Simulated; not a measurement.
# Effect of uniaxial strain ε_zz = +0.60 % on BN

Base system: BN in the wurtzite structure (space group P6_3mc, No. 186; a = 2.5545 Å, c = 4.2246 Å). Axes: x lies along a and z along c of the hexagonal cell.

It is then changed as follows: uniaxial strain ε_zz = +0.60 %, all other strain components held at zero, atoms relaxed at fixed cell.

Method: PBE, PAW, cutoff 420 eV, no spin-orbit coupling. Γ-centred 15×15×8 mesh, Fermi–Dirac width 0.05 eV.

The volume per atom increases by 0.036 Å³ to 6.00 Å³ and the space group remains P6_3mc (No. 186). The shortest interatomic distance hardly moves (from 156.7 pm to 156.8 pm) and the energy goes up by 0.7 meV/atom. The pressure (mean of the normal stresses, compression positive) goes from zero to -2.20 GPa and the band gap drops by 0.01 eV, from 5.23 eV to 5.22 eV. The gap character stays indirect, Γ → K and the smallest direct gap drops by 0.02 eV, from 8.23 eV to 8.21 eV. The width of the top valence band falls by 0.05 eV to 5.32 eV. The valence-band top at Γ (three highest levels, from the VBM) goes from 0.00, 0.00, -0.26 eV to 0.00, 0.00, -0.28 eV and the stress (xx, yy, zz, yz, xz, xy; compression positive) amounts to (-0.34, -0.34, -5.91, 0.00, 0.00, 0.00) GPa.

Whether these cells are dynamically stable was not tested.
